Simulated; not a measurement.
LiF, response to strain

Start from LiF in the rock salt structure (space group Fm-3m, No. 225).

```
CELL_PARAMETERS angstrom
      0.00000     2.03401     2.03401
      2.03401     0.00000     2.03401
      2.03401     2.03401     0.00000
ATOMIC_POSITIONS crystal
  Li 0.00000 0.00000 0.00000
  F  0.50000 0.50000 0.50000
```

Cartesian axes are those of the cell as printed.

Strains are applied to the cell and any free atomic positions relax; under biaxial strain the out-of-plane vector relaxes too.

Level of theory: PBE (PAW, no spin-orbit coupling).

Notes on the quantities. energy relative to the base: free energy F.

```csv
"biaxial strain, plane normal [001], relaxed out of plane (%)",energy relative to the base (meV/atom)
0,0.0
0.5,0.1
1,?
1.5,1.3
2,2.2
2.5,3.4
3,4.8
```

**Question.** Fit ΔE = Aε² + Bε³ (ε in %) to the rows shown and predict the withheld row.

**Answer.** Least squares on the printed values gives A = 0.597 and B = -0.021 meV/atom (largest residual 0.0 meV/atom); this predicts 0.6 meV/atom, and the run gives 0.6 meV/atom, in agreement.

Stability against distortions was not tested.
